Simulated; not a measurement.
CrCuO$_{2}$ (space group R-3m, No. 166; ferromagnetic)

```xyz
4
Lattice="1.4973 0.8644 5.6352 -1.4973 0.8644 5.6352 0.0000 -1.7289 5.6352" Properties=species:S:1:pos:R:3 pbc="T T T"
Cu     0.0000     0.0000     0.0000
Cr     0.0000     0.0000     8.4528
O      0.0000     0.0000     1.8251
O      0.0000     0.0000    15.0805
```

Method: PBEsol+U (U_eff on d states: Cr 3.70 eV) (plane waves to 420 eV, PAW, no spin-orbit coupling). Settings: 13×13×13 k-points, 0.05 eV Fermi–Dirac smearing.

```yaml
volume_per_atom: 10.94 Å³
density: 5.60 g/cm³
band_gap: 1.48 eV, indirect, T–H₂ (94 % along) → k = (0.077, 0.385, 0.385) in the run's primitive reciprocal basis
electron_mass: 0.61, 0.76, 1.4 mₑ
magnetic_state: ferromagnetic
total_energy: -2764.538 eV/atom (σ→0; compares only within this code and set-up)
```

Other magnetic orders were not ruled out. Effective masses come from finite differences of ±0.01 Å⁻¹. No symmetry-breaking start was tried, so stability is untested.

The program is an electronic-structure code.
